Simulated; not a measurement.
Sb (R-3m): band-structure transport figures

```
CELL_PARAMETERS angstrom
      2.14176     1.23654     3.60868
     -2.14176     1.23654     3.60868
      0.00000    -2.47309     3.60868
ATOMIC_POSITIONS crystal
  Sb 0.26267 0.26267 0.26267
  Sb 0.73733 0.73733 0.73733
```

The numbers are results of PBEsol, rigid bands (plane waves, PAW, scalar-relativistic), not measurements. Condition of this run: hydrostatic pressure 2 GPa (the target of the relaxation). Cell: cell and atoms relaxed with PBEsol, then loaded as said.

```
Item                                                                 Value
------------------------------------  ------------------------------------
density of states at the Fermi level    0.260 states/(eV·cell), both spins
bare Sommerfeld coefficient                      0.31 mJ/(mol of atoms·K²)
Drude plasma energy                           3.4 (x), 3.4 (y), 2.2 (z) eV
root-mean-square Fermi velocity                                  8.9e5 m/s
resistivity times τ                   42 (x), 42 (y), 104 (z) ×10⁻²² Ω·m·s
```

A semimetal at this level (bands overlap, no band gap), with small Fermi pockets that the 12×12×12 k-mesh samples coarsely: the Fermi-surface area is 3.25 Å⁻² on this mesh and 0.81 Å⁻² on every second point of it. The figures are therefore rough and not converged with the mesh. Rigid bands, thermally averaged at 300 K, both spins. Spin-orbit coupling is left out. τ is one relaxation time for all states.
